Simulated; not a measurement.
**Amorphous Si$_{40}$Ge$_{8}$**

It comes from a melt-quench run on a machine-learned potential (CHGNet), relaxed afterwards by DFT. The hot cell started wider than the set density and was brought back towards it in steps. It is the lowest in DFT energy of 2 quenches. It is a model cell: composition and starting density were chosen by hand, and all elements were melted together. No dispersion term was used. It was annealed in between by ab initio MD, 121 steps of 2.0 fs from 935 K.

Method: PBE, scalar-relativistic without spin-orbit coupling (plane waves to 420 eV, PAW). Geometry, pressure, stress and energy are those of the PBE run. Its sampling: a 2×2×2 Γ-centred mesh; Fermi-Dirac width 0.05 eV; no spin polarisation. The levels at the Fermi energy are partly filled. A closed spacing in one fast-quenched cell at PBE doesn't show the material to be a metal.

Number of atoms in the cell: 48
Density (volume relaxed, without dispersion): 2.79 g/cm³
Volume per atom: 21.17 Å^3
Pressure on a 2×2×2 Γ-centred mesh: 0.02 GPa
Largest force and stress component on that mesh (the relaxation ran on one k-point at (1/4, 1/4, 1/4)): 0.30 eV/Å and 3.8 GPa
Energy relative to silicon + germanium (lowest mix at this level among the phases computed, not always the ambient ones): 0.334 eV/atom
Gap on a 2×2×2 Γ-centred mesh (PBE): within the smearing (under twice its width)

Neighbours within Si-Si 2.68 Å, Si-Ge 2.74 Å, Ge-Ge 2.78 Å count as bonded.

The mean coordination of Si is 4.10 (36 with 4, 4 with 5) and the mean coordination of Ge comes out as 3.75 (2 with 3, 6 with 4). The mean Si-Si bond is 2.407 Å (spread 0.058 Å, 69 counted). The mean Si-Ge bond comes out as 2.463 Å (spread 0.066 Å, 26 counted).

Its density started from a set value of 2.73 g/cm³. Cooling (nominally 100 K/ps over its main leg) ran many orders faster than in experiment, which tends to leave more defects and strain. A cell of this size samples the disorder only roughly. The volume was free in the relaxation, at fixed shape. Stress components on the final sampling reach 3.8 GPa. On a 2×2×2 Γ-centred mesh force components of up to 0.30 eV/Å stay, since the relaxation ran on one k-point at (1/4, 1/4, 1/4).
